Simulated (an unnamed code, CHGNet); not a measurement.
# CsGeI₃ (R3m, No. 160, 5 atoms in the cell; start COD 4123710): properties by level of theory

```csv
level (code),lattice constant a (Å),lattice parameter c (Å)
CHGNet-r²SCAN,8.426,11.875
PBE-D3(BJ) (unnamed code),8.334,?
r²SCAN+rVV10 (unnamed code),8.323,10.544
```

Question: What belongs in the gaps?

Answer: 
- PBE-D3(BJ) (unnamed code), lattice parameter c (Å): 10.476

Caveats: the relaxation could not lower the start's symmetry, so the cell can be a saddle point above a distorted one (CHGNet-r²SCAN, PBE-D3(BJ)). The unnamed code's density-functional and Hartree–Fock values are scalar-relativistic unless marked +SOC, with PAW data made under PBE.

Computed values are for the static lattice.
